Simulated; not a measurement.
## How the smallest direct gap on the k points sampled of antifluorite Na2S moves with the method

No measured value is used here.

```json
[
 {"level (code)": "LDA", "value (eV)": "2.27"},
 {"level (code)": "BLYP", "value (eV)": "2.61"},
 {"level (code)": "PBE", "value (eV)": "2.51"},
 {"level (code)": "PBEsol", "value (eV)": "2.39"},
 {"level (code)": "r²SCAN", "value (eV)": "___"},
 {"level (code)": "B3LYP (VWN-RPA form)", "value (eV)": "3.92"},
 {"level (code)": "HSE06", "value (eV)": "___"},
 {"level (code)": "r²SCAN0", "value (eV)": "4.47"},
 {"level (code)": "Hartree–Fock", "value (eV)": "9.58"},
 {"level (code)": "G0W0@HSE06", "value (eV)": "___"},
 {"level (code)": "G0W0@PBE0", "value (eV)": "___"},
 {"level (code)": "G0W0@r²SCAN", "value (eV)": "4.62"}
]
```

Problem. Complete the blanks.

Solution. 
- r²SCAN, value (eV): 3.06
- HSE06, value (eV): 3.50
- G0W0@HSE06, value (eV): 4.87
- G0W0@PBE0, value (eV): 5.11

Computed values are for a static lattice.  G0W0@HSE06, G0W0@PBE0: GW on a hybrid start was not checked against another program. Values are at the measured cell. Cutoffs and k meshes differ between the levels. The program's density-functional and Hartree–Fock values are scalar-relativistic unless marked +SOC, with PAW data made under PBE.
